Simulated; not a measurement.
```
CELL_PARAMETERS angstrom
      3.09372    -0.00002    -0.07349
      1.54774     2.67960    -0.01907
      0.77215     1.54780    32.15335
ATOMIC_POSITIONS crystal
  Si 0.87772 0.92147 0.12483
  Si 0.92958 0.81725 0.28238
  Si 0.23696 0.20267 0.20362
  Si 0.51857 0.64008 0.04621
  C  0.89714 0.88245 0.18377
  C  0.84485 0.98755 0.02474
  C  0.25646 0.16350 0.26274
  C  0.53799 0.60105 0.10527
  Si 0.98160 0.71296 0.43991
  Si 0.03417 0.60758 0.59867
  Si 0.34097 0.99403 0.51868
  Si 0.62226 0.43179 0.36116
  C  0.00113 0.67380 0.49888
  C  0.94906 0.77821 0.34130
  C  0.36065 0.95463 0.57789
  C  0.64183 0.39260 0.42028
  Mg 0.72701 0.22316 0.67181
  Mg 0.08581 0.50566 0.74788
  Mg 0.44465 0.78836 0.82356
  Mg 0.80318 0.07122 0.89923
  Mg 0.16190 0.35397 0.97507
  O  0.40650 0.86452 0.71005
  O  0.76518 0.14704 0.78567
  O  0.12384 0.42979 0.86136
  O  0.48228 0.71276 0.93698
```

The first 16 atoms are the substrate (SiC-4H), the rest the film (MgO-rs).

These are PBE (plane waves to 420 eV, PAW) values and carry that method's errors. Scalar-relativistic, without spin–orbit coupling; PBE gaps are too small against experiment. Its k-point mesh 9×9×1, Fermi–Dirac width 0.05 eV.

Problem. Describe the bonding at the interfaces and give the slope of the mean potential energy in the substrate.

Solution. A periodic stack without vacuum, rock-salt MgO (1 1 1) on 4H silicon carbide (0 0 1) (film strained to the substrate, faces as cut): substrate slab Si8C8, film Mg5O4, surface cells [[0, 1], [-1, 0]] and [[0, -1], [1, -1]], film strained by +2.9 and +2.9 %, faces C/Si and Mg/Mg as cut (like faces can put a slab off its formula).
The interface area is 8.3 Å², the period comes out as 32.15 Å and the gaps between the outermost planes at the two interfaces comes out as 2.35 and 1.60 Å. The Mg–Si contacts across the interfaces within 1.22 times the sum of covalent radii comes out as 6, mean 2.93 Å and the C–Mg contacts across the interfaces within 1.22 times the sum of covalent radii is 3, mean 2.40 Å. The two interfaces comes out as unlike and the spin-polarised check at this geometry comes out as falls back to no moment. The slope of the mean potential energy in the substrate is +1.4 MV/cm × e.
